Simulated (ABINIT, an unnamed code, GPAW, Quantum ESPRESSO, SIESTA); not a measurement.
## Code comparison for Si2Ni (Fm-3m, 3 atoms in the cell)

Self-consistent single point.

```yaml
crystal:
  lattice:
    - [0.00000, 2.68481, 2.68481]
    - [2.68481, 0.00000, 2.68481]
    - [2.68481, 2.68481, 0.00000]
  atoms:
    - { symbol: Si, position: [0.25000, 0.25000, 0.25000] }
    - { symbol: Si, position: [0.75000, 0.75000, 0.75000] }
    - { symbol: Ni, position: [0.00000, 0.00000, 0.00000] }
```

Shared settings, as the unnamed code writes them: kpoints.mp_grid.grid = 6 6 6; scf.occupations.method = gaussian; scf.occupations.width = 0.272 eV. Potentials and cutoffs stand in the table.

| code | model | pressure (GPa) | cutoff |
|---|---|---|---|
| Quantum ESPRESSO | PBE, PSlibrary PAW (PBE) pseudopotentials | 6.98 | 50 Ry |
| SIESTA | GGA PBE, numerical atomic orbitals DZP, PseudoDojo PBE standard norm-conserving potentials (rewritten from UPF to PSML) | 6.07 | grid 350 Ry |
| ABINIT | PBE, norm-conserving pseudopotentials (PseudoDojo nc-sr-05 PBE standard) | 7.39 | 98 Ry |
| GPAW | PBE, GPAW PAW datasets PBE (gpaw-data 1.0.1) | 8.71 | 850 eV |
| unnamed code | PBE, default PAW files | 7.28 | default |

On the unnamed code's run: spin polarisation is off.

The spread over the programs that give each value: pressure within 2.64 GPa.

SIESTA uses small atom-centred bases, whose incompleteness enters pressures, forces and empty levels differently from a plane-wave cutoff. The unnamed code's pressure is given at a fixed set of plane waves, as the other plane-wave codes print theirs; with its correction for the finite basis it is 7.33 GPa. In the pressure, SIESTA (by 1.26) and GPAW (by 1.38) lie more than 1 GPa from the median of the plane-wave programs.

On the base mesh (9 9 9) the same programs gave: the unnamed code pressure 6.94 GPa; Quantum ESPRESSO pressure 6.66 GPa; ABINIT pressure 7.05 GPa; GPAW pressure 8.35 GPa; SIESTA pressure 5.68 GPa.

The values differ from the base mesh's, so the mesh still matters here: the table compares the programs at equal settings.

The starting cell comes from a database of computed structures (which also holds hypothetical and non-ambient phases and stackings), without a prior relaxation at this level. Its lattice was rescaled by a random factor within 2.5 % of one.

Left out of this page: CP2K (on another mesh); Elk and FLEUR (not drawn, or without a comparable value).

Keys are those of the unnamed code.
